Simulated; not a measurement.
The band gap in a series of structures.

Cell A: CsPbBr3 (cubic perovskite, Pm-3m), held cubic by symmetry, without the octahedral tilts of the room-temperature phase, 5 atoms in the cell, k-point mesh 6×6×6 on the run's own vectors.
```xyz
5
Lattice="6.0016 0.0000 0.0000 0.0000 6.0016 0.0000 0.0000 0.0000 6.0016" Properties=species:S:1:pos:R:3 pbc="T T T"
Cs     0.0000     0.0000     0.0000
Pb     3.0008     3.0008     3.0008
Br     3.0008     3.0008     0.0000
Br     0.0000     3.0008     3.0008
Br     3.0008     0.0000     3.0008
```

Cell B: CsPbBr3 (P1), 40 atoms in the cell; this is a structure built by hand that this text hasn't matched to a measured one, k-point mesh 3×3×3 on the run's own vectors.
```yaml
crystal:
  lattice:
    - [12.03053, 0.00088, -0.00196]
    - [0.00071, 11.81604, 0.01627]
    - [-0.00183, 0.01630, 11.88871]
  atoms:
    - { symbol: Pb, position: [0.00449, 0.99889, 0.99655] }
    - { symbol: Br, position: [0.25067, 0.04676, 0.01221] }
    - { symbol: Br, position: [0.96524, 0.25161, 0.04573] }
    - { symbol: Br, position: [0.99258, 0.94999, 0.24798] }
    - { symbol: Pb, position: [0.00085, 0.00224, 0.50193] }
    - { symbol: Br, position: [0.25028, 0.03868, 0.48280] }
    - { symbol: Br, position: [0.97725, 0.25199, 0.43910] }
    - { symbol: Br, position: [0.99368, 0.06163, 0.74807] }
    - { symbol: Pb, position: [0.00028, 0.50160, 0.00113] }
    - { symbol: Br, position: [0.25076, 0.46018, 0.98980] }
    - { symbol: Br, position: [0.02312, 0.75153, 0.93983] }
    - { symbol: Br, position: [0.01682, 0.55951, 0.24763] }
    - { symbol: Pb, position: [0.99685, 0.49919, 0.49605] }
    - { symbol: Br, position: [0.25047, 0.46925, 0.50190] }
    - { symbol: Br, position: [0.03649, 0.75199, 0.54404] }
    - { symbol: Br, position: [0.00045, 0.45103, 0.74779] }
    - { symbol: Pb, position: [0.49675, 0.99891, 0.99669] }
    - { symbol: Br, position: [0.75068, 0.97185, 0.99317] }
    - { symbol: Br, position: [0.53651, 0.25159, 0.04451] }
    - { symbol: Br, position: [0.50877, 0.94970, 0.24758] }
    - { symbol: Pb, position: [0.49990, 0.00239, 0.50153] }
    - { symbol: Br, position: [0.75033, 0.96219, 0.49830] }
    - { symbol: Br, position: [0.52244, 0.25217, 0.43802] }
    - { symbol: Br, position: [0.50801, 0.06125, 0.74758] }
    - { symbol: Pb, position: [0.50075, 0.50159, 0.00128] }
    - { symbol: Br, position: [0.75073, 0.53791, 0.98994] }
    - { symbol: Br, position: [0.47841, 0.75156, 0.93914] }
    - { symbol: Br, position: [0.48496, 0.56057, 0.24736] }
    - { symbol: Pb, position: [0.50391, 0.49911, 0.49563] }
    - { symbol: Br, position: [0.75047, 0.54865, 0.50183] }
    - { symbol: Br, position: [0.46409, 0.75220, 0.54385] }
    - { symbol: Br, position: [0.50125, 0.45168, 0.74748] }
    - { symbol: Cs, position: [0.24816, 0.26483, 0.24967] }
    - { symbol: Cs, position: [0.25097, 0.24480, 0.74560] }
    - { symbol: Cs, position: [0.25046, 0.76606, 0.29238] }
    - { symbol: Cs, position: [0.25064, 0.67903, 0.75000] }
    - { symbol: Cs, position: [0.75045, 0.17623, 0.24989] }
    - { symbol: Cs, position: [0.75070, 0.25695, 0.79651] }
    - { symbol: Cs, position: [0.75082, 0.74238, 0.24481] }
    - { symbol: Cs, position: [0.74869, 0.75492, 0.74934] }
```

Computed with an electronic-structure code (plane waves, PAW), the program's default PAW set, cutoff 420 eV, 500 eV for r2SCAN. The structures are at rest with PBE; other levels are single points on them. HSE06 runs on coarser k-point meshes, which give the PBE gaps of the finer ones within 0.03 eV. Neutral cells; Fermi-Dirac smearing of at most 0.05 eV in the solids, energies taken to zero width. The lattices are those relaxed with PBE, so at other levels the solids can be strained, which adds to the spread. Larger cells are relaxed from a start prepared with the learned potential CHGNet, on a coarser mesh till forces fall under 0.03 eV/Å, which some starts already meet. No structure search was made; lower ones may exist. Spin-orbit coupling is left out. A dispersion term ran beside these levels; it doesn't touch the electrons. Gaps are highest filled to lowest empty Kohn-Sham level on the run's k-point mesh, states of defects and surfaces included; edges off the mesh make the true gap smaller, and under 0.08 eV counts as none; a gap marked direct has its least direct separation within 0.02 eV of it, and an unmarked one may be direct too.

Task: Give the band gap (eV) at the level PBE, cell by cell.

Result: 
```json
[
 {"cell": "A", "PBE": "1.78 (direct)"},
 {"cell": "B", "PBE": "2.14 (direct)"}
]
```

With PBE the value of B exceeds that of A by 0.36 eV.

Task: How do the other levels compare?

Result: 
```tsv
cell	r2SCAN	HSE06
A	2.16 (direct)	2.40
B	2.53	2.81
```

With r2SCAN the value of B exceeds that of A by 0.37 eV. With HSE06 the value of B exceeds that of A by 0.41 eV.

The program is a quantum-chemistry and plane-wave code.
